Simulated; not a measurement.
The reference is PbTiO₃ (space group P4mm, No. 99; a = 3.8382 Å, c = 4.7854 Å).

Method: plane-wave PAW DFT at the PBE level (unnamed code 420 eV), spin-orbit coupling left out, earlier PAW set.

Before the change:

```
Property                Value
-------------------  --------
Lattice parameter a  383.8 pm
c/a ratio               1.247
```

Modification: Se takes the place of O on all its sites, then cell and atoms are relaxed.

Q: What does the calculation give for the lattice parameter a and c/a ratio after the change?

A: The lattice parameter a grows by 107.24 pm, from 383.8 pm to 491.1 pm; the c/a ratio falls by 0.015 (1.247 → 1.232).

Stability against distortions was not tested. As relaxed here, TiPbSe3 is a hypothetical phase, not in the database extracts checked. All final runs are without spin polarisation.
